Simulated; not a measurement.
A periodic model of molten carbon (C96): The frame is taken from the liquid, at a set temperature of 4500 K (mean kinetic temperature of the stretch 4548 K), run with the CHGNet potential and a short-range wall. The volume is set by the preparation, not predicted. It is a model cell: composition and starting density were chosen by hand, and all elements were melted together. Levels lie close to the Fermi energy in this frame, and no moments were tried. The stretch lasted under a few ps.

```xyz
96
Lattice="9.7340 0.0000 0.0000 0.0000 9.7340 0.0000 0.0000 0.0000 9.7340" Properties=species:S:1:pos:R:3 pbc="T T T"
C      1.2196     4.2231     7.4808
C      0.7203     6.4650     5.0951
C      9.5469     5.4653     4.5178
C      2.8314     7.0837     4.7681
C      9.6593     9.2643     4.1187
C      7.2885     1.3943     8.6676
C      7.7747     5.7035     7.4860
C      9.6852     7.3782     9.6659
C      7.6775     2.8462     2.4009
C      6.7612     6.5550     7.3062
C      6.8138     0.3605     5.7161
C      0.1651     4.2440     3.1910
C      7.5967     3.4312     5.2786
C      5.0245     3.8143     9.0208
C      9.4996     5.5743     5.7792
C      9.1892     5.8836     7.2047
C      3.4924     0.1557     4.9413
C      5.0018     2.4639     2.6034
C      5.9562     7.6609     2.9817
C      6.4265     3.8595     6.3126
C      4.0403     3.9196     5.5087
C      4.2310     3.8698     7.9453
C      1.2003     7.7568     8.7253
C      2.2502     6.3997     5.8392
C      8.2753     8.2792     7.4206
C      8.2527     3.7745     9.3779
C      3.9555     7.7844     8.4067
C      6.2927     5.6552     0.5332
C      1.9093     6.6715     8.1691
C      1.0754     2.2566     6.2034
C      3.1256     8.6448     5.4190
C      1.9660     3.0291     5.5636
C      0.2765     1.9594     3.9841
C      5.6217     9.0476     3.4030
C      3.0662     4.2647     2.4985
C      6.1868     2.7491     2.2856
C      9.3417     3.9773     0.4877
C      8.0028     8.9233     6.0495
C      6.0791     4.4820     9.2600
C      2.1438     8.0554     9.6499
C      6.6378     1.6138     6.1376
C      7.2130     1.9271     7.3279
C      5.7535     7.9993     1.4875
C      1.7996     9.6303     0.4087
C      5.6284     9.3450     1.6500
C      2.6850     6.7813     7.0565
C      2.9699     3.0590     7.5401
C      9.5414     1.6521     5.2537
C      6.8631     6.1342     4.7639
C      6.1264     0.1897     0.5784
C      8.5836     3.1170     3.6419
C      5.6122     4.1467     2.2371
C      0.6561     8.9295     8.3132
C      8.7736     9.4375     5.1001
C      1.6538     2.5664     9.4255
C      9.3492     8.3699     3.0536
C      4.9509     4.4814     6.5902
C      8.3182     2.0514     1.5205
C      5.5140     7.0144     0.3453
C      0.7419     1.9392     8.7752
C      0.9579     5.5814     8.0632
C      6.2925     5.3436     1.9753
C      6.9195     7.8658     8.1126
C      9.3851     7.3623     2.3195
C      6.8371     6.8951     5.9270
C      9.2662     5.0818     1.8929
C      7.0049     3.4758     7.4370
C      1.5829     2.7287     4.2268
C      6.0710     0.0605     4.2994
C      1.0617     3.5853     0.5170
C      2.7838     2.1628     8.2901
C      9.4524     8.7952     7.3158
C      7.4407     4.3786     8.6059
C      2.0189     3.5642     1.4596
C      5.5264     5.7582     6.9057
C      4.3768     0.4591     4.0728
C      4.4500     3.8297     3.0639
C      3.4632     7.4582     0.0175
C      5.5930     7.7777     8.6585
C      9.2843     6.3867     1.1086
C      6.4066     0.2729     9.1519
C      2.3330     0.5749     1.4612
C      8.0218     2.1347     5.4205
C      2.8815     6.9557     3.2526
C      7.9008     1.9739     0.2037
C      4.2269     1.6981     3.2735
C      4.8564     4.3632     4.4911
C      2.8015     5.5546     3.1147
C      2.2211     1.9873     1.9386
C      3.8369     7.1846     6.9892
C      2.8891     3.6316     6.3685
C      4.3289     6.7849     0.6605
C      6.4991     6.2667     3.4186
C      0.7583     2.7643     7.4550
C      0.8657     0.4045     8.9685
C      2.7939     1.8311     3.1278
```

Method: PBE-D3(BJ), scalar-relativistic without spin-orbit coupling (plane waves to 420 eV, PAW). Sampling: one k-point at (1/4, 1/4, 1/4); Fermi-Dirac width 0.1 eV; no spin polarisation. One k-point is coarse where levels lie close to the Fermi energy, as here: forces can move by some tenths of an eV/Å on a denser mesh.

### Question
What static pressure (without the ions' kinetic part) does the frame have on this sampling and cutoff?

### Answer
3.70 GPa

### Question
Which atoms bear the largest forces, and how large is the r.m.s. force component?

### Answer
C71 (15.18 eV/Å along [-0.22, -0.58, 0.78]), C90 (13.98 eV/Å along [0.83, 0.47, 0.31]), C47 (13.29 eV/Å along [0.62, 0.76, -0.21]), C59 (12.08 eV/Å along [0.98, 0.14, -0.12]), C26 (10.95 eV/Å along [0.67, -0.49, 0.56]), C36 (10.56 eV/Å along [0.69, 0.70, -0.19]), C60 (10.46 eV/Å along [-0.36, -0.72, -0.60]), C69 (9.92 eV/Å along [0.18, 0.49, 0.85]). The r.m.s. component is 3.72 eV/Å.
